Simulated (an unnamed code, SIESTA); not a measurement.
**Code comparison for NbRu3 (P6_3/mmc, 8 atoms in the cell)**

Self-consistent single point.

```
CELL_PARAMETERS angstrom
      5.56044     0.00000     0.00000
     -2.78022     4.81548     0.00000
      0.00000     0.00000     4.38106
ATOMIC_POSITIONS crystal
  Nb 0.33333 0.66667 0.75000
  Nb 0.66667 0.33333 0.25000
  Ru 0.16473 0.32945 0.25000
  Ru 0.83527 0.67055 0.75000
  Ru 0.83527 0.16473 0.75000
  Ru 0.16473 0.83527 0.25000
  Ru 0.67055 0.83527 0.25000
  Ru 0.32945 0.16473 0.75000
```

Shared settings, as the unnamed code writes them: kpoints.mp_grid.grid = 4 4 5; magnetization.spin_orbit = true; scf.occupations.method = fermi_dirac; scf.occupations.width = 0.0073 Ry. Potentials and cutoffs stand in the table.

```json
[
 {"code": "unnamed code", "model": "PBEsol with spin-orbit coupling, PAW files made with PBE", "pressure (GPa)": "-6.83", "largest force (eV/Å)": "0.159", "cutoff": "default"},
 {"code": "SIESTA", "model": "GGA PBEsol with spin-orbit coupling, numerical atomic orbitals DZP, PseudoDojo PBEsol fully relativistic norm-conserving potentials (rewritten from UPF to PSML)", "pressure (GPa)": "–", "largest force (eV/Å)": "0.179", "cutoff": "grid 300 Ry"}
]
```

A dash marks a value that a program does not give, or that is left out as unsure. The unnamed code's pressure is given without the Pulay correction for its finite plane-wave cutoff; with it, the pressure is -6.63 GPa.

The spread over the programs that give each value: largest force within 0.020 eV/Å.

SIESTA uses small atom-centred bases, whose incompleteness enters pressures, forces and empty levels differently from a plane-wave cutoff.

The starting cell comes from a database of computed structures (which also holds hypothetical and non-ambient phases and stackings), without a prior relaxation at this level.

Left out of this page: FLEUR (not drawn, or without a comparable value).

Keys are those of the unnamed code.
